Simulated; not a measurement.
Al (fcc), Σ43 (335) [1-10] symmetric tilt. One Fe atom replaces one Al atom in a bicrystal of 60 atoms (one solute to 54 Å² of one boundary, a high coverage); atoms relaxed, cell held. Energies count from the site farthest from both boundaries, which lies only 4.4 Å away; negative means that the solute is drawn to the site. The cell is neutral. k-points: Γ-centred 2×11×2 mesh; occupations: Fermi-Dirac, 0.10 eV; spin-polarised, moments started parallel. Scalar-relativistic, no spin-orbit coupling.

Sites tried, by distance from the nearest boundary plane (Å): 0.02, 0.81, 0.88, 1.64.

### Question
Does Fe segregate by the program with PBE, and with what energy at each site?

### Answer
0.02 Å: -0.42 eV; 0.81 Å: -0.48 eV; 0.88 Å: -0.59 eV; 1.64 Å: -0.59 eV. The most favoured site tried binds it by 0.59 eV.
